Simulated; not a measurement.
Step 1 of the relaxation of Si on the Mo site in tetragonal MoSi2, charge 0: positions (Å) and forces (eV/Å). Computed with PBE, PAW (plane waves to 420 eV). 4×4×4 shifted k-points, no spin polarisation. The relaxation began from host sites. No random moves were made, so the site's symmetry is held.

```
54
Lattice="9.6511 0.0000 0.0000 0.0000 9.6511 0.0000 0.0000 0.0000 7.8726" Properties=species:S:1:pos:R:3:forces:R:3 pbc="T T T"
Si     0.0000     0.0000     0.0000    0.0000    0.0000    0.0000
Mo     1.6085     1.6085     3.9363    0.0621    0.0621    0.0000
Si     0.0000     0.0000     2.6378    0.0000    0.0000    0.1553
Si     0.0000     0.0000     5.2348    0.0000    0.0000   -0.1553
Si     1.6085     1.6085     1.2985    0.3443    0.3443    0.2128
Si     1.6085     1.6085     6.5741    0.3443    0.3443   -0.2128
Mo     0.0000     3.2170     0.0000    0.0000    0.2777    0.0000
Mo     1.6085     4.8255     3.9363   -0.0213    0.0000    0.0000
Si     0.0000     3.2170     2.6378    0.0000    0.1435    0.0100
Si     0.0000     3.2170     5.2348    0.0000    0.1435   -0.0100
Si     1.6085     4.8255     1.2985    0.1656    0.0000    0.1116
Si     1.6085     4.8255     6.5741    0.1656    0.0000   -0.1116
Mo     0.0000     6.4341     0.0000    0.0000   -0.2777    0.0000
Mo     1.6085     8.0426     3.9363    0.0621   -0.0621    0.0000
Si     0.0000     6.4341     2.6378    0.0000   -0.1435    0.0100
Si     0.0000     6.4341     5.2348    0.0000   -0.1435   -0.0100
Si     1.6085     8.0426     1.2985    0.3443   -0.3443    0.2128
Si     1.6085     8.0426     6.5741    0.3443   -0.3443   -0.2128
Mo     3.2170     0.0000     0.0000    0.2777    0.0000    0.0000
Mo     4.8255     1.6085     3.9363    0.0000   -0.0213    0.0000
Si     3.2170     0.0000     2.6378    0.1435    0.0000    0.0100
Si     3.2170     0.0000     5.2348    0.1435    0.0000   -0.0100
Si     4.8255     1.6085     1.2985    0.0000    0.1656    0.1116
Si     4.8255     1.6085     6.5741    0.0000    0.1656   -0.1116
Mo     3.2170     3.2170     0.0000    0.0255    0.0255    0.0000
Mo     4.8255     4.8255     3.9363    0.0000    0.0000    0.0000
Si     3.2170     3.2170     2.6378   -0.0488   -0.0488   -0.0740
Si     3.2170     3.2170     5.2348   -0.0488   -0.0488    0.0740
Si     4.8255     4.8255     1.2985    0.0000    0.0000   -0.0471
Si     4.8255     4.8255     6.5741    0.0000    0.0000    0.0471
Mo     3.2170     6.4341     0.0000    0.0255   -0.0255    0.0000
Mo     4.8255     8.0426     3.9363    0.0000    0.0213    0.0000
Si     3.2170     6.4341     2.6378   -0.0488    0.0488   -0.0740
Si     3.2170     6.4341     5.2348   -0.0488    0.0488    0.0740
Si     4.8255     8.0426     1.2985    0.0000   -0.1656    0.1116
Si     4.8255     8.0426     6.5741    0.0000   -0.1656   -0.1116
Mo     6.4341     0.0000     0.0000   -0.2777    0.0000    0.0000
Mo     8.0426     1.6085     3.9363   -0.0621    0.0621    0.0000
Si     6.4341     0.0000     2.6378   -0.1435    0.0000    0.0100
Si     6.4341     0.0000     5.2348   -0.1435    0.0000   -0.0100
Si     8.0426     1.6085     1.2985   -0.3443    0.3443    0.2128
Si     8.0426     1.6085     6.5741   -0.3443    0.3443   -0.2128
Mo     6.4341     3.2170     0.0000   -0.0255    0.0255    0.0000
Mo     8.0426     4.8255     3.9363    0.0213    0.0000    0.0000
Si     6.4341     3.2170     2.6378    0.0488   -0.0488   -0.0740
Si     6.4341     3.2170     5.2348    0.0488   -0.0488    0.0740
Si     8.0426     4.8255     1.2985   -0.1656    0.0000    0.1116
Si     8.0426     4.8255     6.5741   -0.1656    0.0000   -0.1116
Mo     6.4341     6.4341     0.0000   -0.0255   -0.0255    0.0000
Mo     8.0426     8.0426     3.9363   -0.0621   -0.0621    0.0000
Si     6.4341     6.4341     2.6378    0.0488    0.0488   -0.0740
Si     6.4341     6.4341     5.2348    0.0488    0.0488    0.0740
Si     8.0426     8.0426     1.2985   -0.3443   -0.3443    0.2128
Si     8.0426     8.0426     6.5741   -0.3443   -0.3443   -0.2128
```

The cell's energy here lies 0.16 eV above the relaxed end, reached after 5 steps.
